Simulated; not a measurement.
System: PbS (model structure, from the zincblende type, F-43m, No. 216). Method: HSE06 form with 35 % exact exchange (plane waves, PAW).

Run with plane-wave cutoff 460 eV, 6×6×6 k mesh, Fermi–Dirac smearing 0.01 eV, scalar-relativistic PAW data made under PBE.

Cell (relaxed with PBEsol):

```cif
data_PbS
_chemical_formula_sum 'S1 Pb1'
_space_group_name_H-M_alt 'P 1'
_space_group_IT_number 1
_cell_length_a 4.62661
_cell_length_b 4.62661
_cell_length_c 4.62661
_cell_angle_alpha 60.000
_cell_angle_beta 60.000
_cell_angle_gamma 60.000
loop_
_space_group_symop_operation_xyz
  'x, y, z'
loop_
_atom_site_label
_atom_site_type_symbol
_atom_site_fract_x
_atom_site_fract_y
_atom_site_fract_z
_atom_site_occupancy
S1 S 0.75000 0.75000 0.75000 1
Pb1 Pb 0.00000 0.00000 0.00000 1
```

Q: Predict the band gap, smallest direct gap on the k points sampled and direct gap at Γ.

A: 
- band gap: 1.43 eV
- smallest direct gap on the k points sampled: 2.00 eV
- direct gap at Γ: 5.61 eV

Note: the cell keeps the symmetry of its start, so it can be a saddle point; cell and atoms aren't relaxed at this level (pressure 1.0 GPa).

Spin–orbit coupling is not included; with these elements it can move the gap by several tenths of an eV or more.

The computed numbers hold no vibrational or temperature effects.

Cost on a shared machine: around 2.1 core-minutes (rough).

A model structure was made by putting elements into a prototype or built by hand; it is no filed structure, need not be a known phase, and can be a saddle point held by its symmetry.
